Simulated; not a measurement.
A computed series for AgBr: pressure series

Consider AgBr in the rock salt structure (space group Fm-3m, No. 225).

```yaml
crystal:
  lattice:
    - [0.00000, 2.92042, 2.92042]
    - [2.92042, 0.00000, 2.92042]
    - [2.92042, 2.92042, 0.00000]
  atoms:
    - { symbol: Ag, position: [0.00000, 0.00000, 0.00000] }
    - { symbol: Br, position: [0.50000, 0.50000, 0.50000] }
```

Cell and atoms are relaxed at each pressure.

Level of theory: plane-wave PAW DFT at the PBE level (unnamed code 420 eV), no SOC.

Notes on the quantities. enthalpy: H = E + PV relative to the base's energy.

```
change            band gap     density   electron mass       enthalpy  smallest direct gap
----------------  --------  ----------  --------------  -------------  -------------------
base               0.69 eV  6.26 g/cm³  0.19 mₑ (at Γ)              –              2.44 eV
pressure −2 GPa    0.72 eV  5.89 g/cm³  0.20 mₑ (at Γ)  -0.32 eV/atom              2.26 eV
pressure −1 GPa    0.70 eV  6.09 g/cm³  0.20 mₑ (at Γ)  -0.16 eV/atom              2.36 eV
pressure 0.3 GPa   0.69 eV  6.31 g/cm³  0.19 mₑ (at Γ)  +0.05 eV/atom              2.46 eV
pressure 0.7 GPa   0.68 eV  6.37 g/cm³  0.19 mₑ (at Γ)  +0.11 eV/atom              2.49 eV
pressure 1.5 GPa   0.68 eV  6.48 g/cm³  0.19 mₑ (at Γ)  +0.23 eV/atom              2.55 eV
pressure 3 GPa     0.67 eV  6.68 g/cm³  0.19 mₑ (at Γ)  +0.45 eV/atom              2.65 eV
pressure 5 GPa     0.67 eV  6.91 g/cm³  0.19 mₑ (at Γ)  +0.74 eV/atom              2.78 eV
pressure 7.5 GPa   0.67 eV  7.16 g/cm³  0.19 mₑ (at Γ)  +1.08 eV/atom              2.92 eV
pressure 10 GPa    0.68 eV  7.39 g/cm³  0.19 mₑ (at Γ)  +1.42 eV/atom              3.05 eV
```

Load acts through the strain it causes; cell and atoms are relaxed under it. Effective masses come from finite differences of ±0.01 Å⁻¹. Stability against distortions was not tested. Competing high-pressure phases were not computed.
